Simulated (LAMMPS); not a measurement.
Pressure dependence of ZrO2 (fluorite) at 1800 K, from the crystal.

Computed with classical MD, Buckingham potential of Lewis and Catlow, J. Phys. C 18, 1149 (1985), first set, used with rigid ions (no shells), PPPM sums, short-range terms cut at 10 Å, modified for these runs by an r^-4 repulsive force inside the short-range force's maximum; code LAMMPS.

| P (GPa) | state | volume | coordination number of O by Zr |
|---|---|---|---|
| 0 | crystal; no diffusion seen in 21 ps | 11.445 ± 0.003 Å³/atom | 4.00 (counted to 3.34 Å) |
| 2 | crystal; no diffusion seen in 21 ps | 11.354 ± 0.001 Å³/atom | 4.00 (counted to 3.30 Å) |
| 5 | crystal; no diffusion seen in 21 ps | 11.225 ± 0.002 Å³/atom | 4.00 (counted to 3.30 Å) |

Caution: the potential ionic pair potential lewis1985a is fitted to static crystal properties with a polarisable anion, which is rigid here.

Caution: in nature this polymorph isn't the stable one over the whole range of temperature at this pressure, and short runs keep a crystal in its starting form.

Caution: a run this short can hold a crystal over, or a liquid under, the potential's own melting point, which these runs don't give.

Estimate the isothermal bulk modulus at zero pressure. A parabola P(ln V) through the three points gives −dP/d ln V = 250 GPa at zero pressure.

States go by the mean squared displacement: a species diffuses where it passes 1.5 Å², still rises and gives D over 1e-6 cm²/s; a crystal has left its structure where atoms lie 0.35 Å off their sites on average or a cubic box changes its shape by 3 %, or the axial ratios of another lie 8 % off the starting cell's, which the potential's own relaxation can also do.

Uncertainties are statistical and leave out the potential's own error.
